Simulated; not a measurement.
Consider a 16-atom cell of (Si,Ge) started in the diamond structure, site fractions Si 0.500, Ge 0.500, short-range order 0.00 in the first shell of the mixed sites (0 is random, a negative value favours unlike neighbours), space group P1 at the end. Its start:

```xyz
16
Lattice="-0.0013 5.6149 5.6172 5.6147 -0.0007 5.6166 5.6146 5.6142 -0.0006" Properties=species:S:1:pos:R:3 pbc="T T T"
Ge     0.0197    -0.0235    -0.0189
Ge     2.8106     2.8069    -0.0412
Si     2.7810    -0.0291     2.8361
Si     5.6680     2.8049     2.8052
Si    -0.0032     2.8061     2.8634
Si     2.7797     5.6445     2.8356
Ge     2.7633     2.8066     5.6201
Ge     5.6344     5.6386     5.5967
Ge     1.4054     1.4092     1.4443
Ge     4.2083     4.2064     1.4446
Ge     4.2097     1.4093     4.1702
Si     7.0155     4.2135     4.1632
Si     1.4070     4.2073     4.1575
Si     4.2137     7.0158     4.1628
Ge     4.2129     4.2105     7.0569
Si     7.0140     7.0149     7.0694
```

The mixing enthalpy is taken against the end members in the diamond type, relaxed in the same cell and mesh.

The numbers are results of PBE (plane waves to 420 eV, PAW), not measurements. Spin–orbit coupling is left out; PBE gaps are too small against experiment. Its k-point mesh 4×4×4, Fermi–Dirac width 0.01 eV.

| end member | weight | volume per atom (Å³) | PBE gap (eV) |
|---|---|---|---|
| Si | 0.500 | 20.46 | 0.61 |
| Ge | 0.500 | 23.89 | 0.00 |

**Question.** Predict the alloy's volume, bond lengths, mixing enthalpy and gap.

**Answer.** 
| Quantity | Result |
|---|---|
| volume per atom | 21.96 Å³ |
| Ge–Si bonds | 2.425 Å on average, from 2.414 to 2.437 (16) |
| Ge–Ge bonds | 2.464 Å on average, from 2.455 to 2.476 (8) |
| Si–Si bonds | 2.388 Å on average, from 2.374 to 2.398 (8) |
| mixing enthalpy per site of the mixed sublattice | 18 meV |
| departure of the mean lattice parameter from Vegard's line | -0.3 % |
| PBE gap over the mesh and listed points off it | 0.31 eV |
